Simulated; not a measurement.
**A computed series for Mg2Ge: response to strain**

Take Mg2Ge in the anti-fluorite structure (space group Fm-3m, No. 225; a = 6.364 Å) as the base.

Strains are applied to the cell and any free atomic positions relax.

Computed with an electronic-structure code, PBEsol, PAW, cutoff 420 eV, no SOC.

```json
[
 {"case": "base", "band gap": "0.08 eV", "volume per atom": "21.48 Å³"},
 {"case": "isotropic strain −3.00 %", "band gap": "zero", "volume per atom": "19.61 Å³"},
 {"case": "isotropic strain −2.00 %", "band gap": "zero", "volume per atom": "20.22 Å³"},
 {"case": "isotropic strain −1.50 %", "band gap": "zero", "volume per atom": "20.53 Å³"},
 {"case": "isotropic strain +0.50 %", "band gap": "0.10 eV", "volume per atom": "21.81 Å³"},
 {"case": "isotropic strain +1.00 %", "band gap": "0.11 eV", "volume per atom": "22.13 Å³"},
 {"case": "isotropic strain +1.50 %", "band gap": "0.12 eV", "volume per atom": "22.46 Å³"},
 {"case": "isotropic strain +2.00 %", "band gap": "0.13 eV", "volume per atom": "22.80 Å³"},
 {"case": "isotropic strain +2.50 %", "band gap": "…", "volume per atom": "23.13 Å³"},
 {"case": "isotropic strain +3.00 %", "band gap": "0.16 eV", "volume per atom": "23.48 Å³"}
]
```

### Question
Some entries are withheld; estimate them.

### Answer

- isotropic strain +2.50 %, band gap: 0.15 eV

No phonon test of stability was made. The final runs are not spin-polarised. Gaps under 0.05 eV, about the width of the smearing, are given as zero. A zero or small gap of Mg2Ge can be the functional's error rather than a property of the material.
